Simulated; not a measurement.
A computed series for WSe2: response to strain

The parent structure is WSe₂ (space group P6_3/mmc, No. 194; a = 3.230 Å, c = 12.411 Å; layered, stacked along the Cartesian z axis).

Strains are applied to the cell and any free atomic positions relax.

Computed with an electronic-structure code, PBEsol-D3(BJ), PAW, cutoff 420 eV, without spin-orbit coupling.

Notes on the quantities. pressure: mean of the normal stresses, compression positive. width of the top valence band: scatters by a few hundredths of an eV from row to row, about as much as it changes over the series, so its small steps are not a response to strain.

```json
[
 {"variant": "base", "band gap": "0.67 eV", "smallest direct gap": "1.65 eV", "width of the top valence band": "1.64 eV", "volume per atom": "18.70 Å³", "pressure": "0.00 GPa"},
 {"variant": "isotropic strain +0.60 %", "band gap": "0.72 eV", "smallest direct gap": "1.61 eV", "width of the top valence band": "1.61 eV", "volume per atom": "19.03 Å³", "pressure": "-1.39 GPa"},
 {"variant": "isotropic strain +1.20 %", "band gap": "0.76 eV", "smallest direct gap": "1.54 eV", "width of the top valence band": "1.63 eV", "volume per atom": "19.38 Å³", "pressure": "-2.62 GPa"},
 {"variant": "isotropic strain +1.80 %", "band gap": "0.79 eV", "smallest direct gap": "1.48 eV", "width of the top valence band": "1.61 eV", "volume per atom": "19.72 Å³", "pressure": "-3.74 GPa"},
 {"variant": "isotropic strain +2.40 %", "band gap": "0.83 eV", "smallest direct gap": "1.42 eV", "width of the top valence band": "1.62 eV", "volume per atom": "20.07 Å³", "pressure": "-4.75 GPa"},
 {"variant": "isotropic strain +3.00 %", "band gap": "0.86 eV", "smallest direct gap": "1.36 eV", "width of the top valence band": "1.60 eV", "volume per atom": "20.43 Å³", "pressure": "-5.66 GPa"}
]
```

With W present, leaving out spin-orbit coupling can change the band edges. Whether these cells are dynamically stable was not tested.
